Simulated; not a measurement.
**TiN, response to strain**

The parent structure is TiN in the rock salt structure (space group Fm-3m, No. 225; a = 4.247 Å; relaxed with 0.1 eV smearing).

Strains are applied to the cell and any free atomic positions relax.

Level of theory: Kohn–Sham DFT with the PBE functional, run with PAW and 420 eV plane waves, scalar-relativistic without spin-orbit coupling, earlier PAW set.

Notes on the quantities. energy relative to the base: free energy F.

```json
[
 {"isotropic strain (%)": "-5.31", "energy relative to the base (meV/atom)": "250.3"},
 {"isotropic strain (%)": "-4.85", "energy relative to the base (meV/atom)": "205.5"},
 {"isotropic strain (%)": "-4.26", "energy relative to the base (meV/atom)": "?"},
 {"isotropic strain (%)": "-1.15", "energy relative to the base (meV/atom)": "10.2"},
 {"isotropic strain (%)": "0", "energy relative to the base (meV/atom)": "0.0"}
]
```

Fit ΔE = Aε² + Bε³ (ε in %) to the rows shown and predict the withheld row.

Least squares on the printed values gives A = 7.29 and B = -0.30 meV/atom (largest residual 0.1 meV/atom); this predicts 155.4 meV/atom, and the run gives 155.4 meV/atom, in agreement.

Stability against distortions was not tested. The final runs are not spin-polarised. An odd electron count without spin: TiN.
